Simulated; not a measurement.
**Si on the 1x1 (100) surface of monoclinic HfO2 (cut with top plane 2 O), one in a 1x1 cell, started at the site 'over Hf at depth 1.0 Å'**

Host crystal: monoclinic HfO2, with a band gap (PBE, scalar-relativistic without spin-orbit coupling).

Method: PBE (plane waves to 420 eV, PAW).

Set-up: 25 atoms, 9.3 Å thick at the start under the adsorbate (thin: gaps and levels are the slab's own); mesh 4x4x1; 0.01 eV smearing; dipole correction on; 12 atoms held, the rest relaxed; no symmetry held; spin-polarised, no spin-orbit, no U, no dispersion correction. The starting moment vanished. At the end it is bonded to Hf + 2 O. In PBE it is, or lies within 0.03 eV of, the lowest of the starts that converged.

```
Item                                                                                                                                                              Result
--------------------------------------------------------------------------------------  --------------------------------------------------------------------------------
adsorption energy against bulk Si (per atom)                                                                                                                     1.65 eV
gap of the slab on its k-mesh                                                                                                                                    0.18 eV
highest filled level below the top vacuum level                                                                                                                  4.58 eV
change of the step from the bottom to the top vacuum level, against the clean slab                                                                               0.81 eV
energy released by relaxation                                                                                                                                    1.83 eV
height of the binding atom over the mean of the host atoms within 0.3 Å of the top one                                                                        2.283 bohr
magnetic moment of the cell                                                                                                                                      0.00 μB
nearest host atoms of the binding atom                                                                                            O at 1.82 Å, O at 1.83 Å, Hf at 2.60 Å
largest move of a host atom                                                                                                                                       0.61 Å
caution                                                                                 the clean host was not checked against rearrangement in a larger or rattled cell
note                                                                                                     in the relaxation the adsorbate left its starting site by 0.6 Å
cost                                                                                                                                        very roughly 50 core-minutes
```

A negative adsorption energy means that the adsorbate is more stable on the surface than in its reference.
